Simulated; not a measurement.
A 64-atom cell of Al on the Ti site in Al3Ti (I4/mmm), charge 0, off equilibrium (a step of a relaxation). Level of theory: PBE, PAW (plane waves to 420 eV). 3×3×4 shifted k-points, no spin polarisation. The relaxation began from host sites. No random moves were made, so the site's symmetry is held.

```
64
Lattice="7.692 7.692 0.000 -7.692 7.692 0.000 0.000 0.000 8.621" Properties=species:S:1:pos:R:3 pbc="T T T"
Al     0.000     0.000     0.000
Ti    -1.923     1.923     4.311
Ti     1.923     1.923     4.311
Ti     0.000     3.846     0.000
Al     0.000     0.000     4.311
Al    -1.923     1.923     0.000
Al     0.000     1.923     2.155
Al     0.000     1.923     6.466
Al    -1.923     3.846     2.155
Al    -1.923     3.846     6.466
Al     1.923     1.923     0.000
Al     0.000     3.846     4.311
Al     1.923     3.846     2.155
Al     1.923     3.846     6.466
Al     0.000     5.769     2.155
Al     0.000     5.769     6.466
Ti    -3.846     3.846     0.000
Ti    -5.769     5.769     4.311
Ti    -1.923     5.769     4.311
Ti    -3.846     7.692     0.000
Al    -3.846     3.846     4.311
Al    -5.769     5.769     0.000
Al    -3.846     5.769     2.155
Al    -3.846     5.769     6.466
Al    -5.769     7.692     2.155
Al    -5.769     7.692     6.466
Al    -1.923     5.769     0.000
Al    -3.846     7.692     4.311
Al    -1.923     7.692     2.155
Al    -1.923     7.692     6.466
Al    -3.846     9.614     2.155
Al    -3.846     9.614     6.466
Ti     3.846     3.846     0.000
Ti     1.923     5.769     4.311
Ti     5.769     5.769     4.311
Ti     3.846     7.692     0.000
Al     3.846     3.846     4.311
Al     1.923     5.769     0.000
Al     3.846     5.769     2.155
Al     3.846     5.769     6.466
Al     1.923     7.692     2.155
Al     1.923     7.692     6.466
Al     5.769     5.769     0.000
Al     3.846     7.692     4.311
Al     5.769     7.692     2.155
Al     5.769     7.692     6.466
Al     3.846     9.614     2.155
Al     3.846     9.614     6.466
Ti     0.000     7.692     0.000
Ti    -1.923     9.614     4.311
Ti     1.923     9.614     4.311
Ti     0.000    11.537     0.000
Al     0.000     7.692     4.311
Al    -1.923     9.614     0.000
Al     0.000     9.614     2.155
Al     0.000     9.614     6.466
Al    -1.923    11.537     2.155
Al    -1.923    11.537     6.466
Al     1.923     9.614     0.000
Al     0.000    11.537     4.311
Al     1.923    11.537     2.155
Al     1.923    11.537     6.466
Al     0.000    13.460     2.155
Al     0.000    13.460     6.466
```

Question: Which atoms (counted from 1) feel the largest forces, and how much energy is released by the end of this relaxation?

Answer: 
| atom | Fx | Fy | Fz | size (eV/Å) |
|---|---|---|---|---|
| Al7 | 0.00 | 0.35 | 0.08 | 0.36 |
| Al8 | 0.00 | 0.35 | -0.08 | 0.36 |
| Al25 | 0.35 | 0.00 | 0.08 | 0.36 |
| Al26 | 0.35 | 0.00 | -0.08 | 0.36 |
| Al64 | 0.00 | -0.35 | -0.08 | 0.36 |
| Al63 | 0.00 | -0.35 | 0.08 | 0.36 |
| Al46 | -0.35 | 0.00 | -0.08 | 0.36 |
| Al45 | -0.35 | 0.00 | 0.08 | 0.36 |
Relaxation lowers the energy by 0.098 eV.
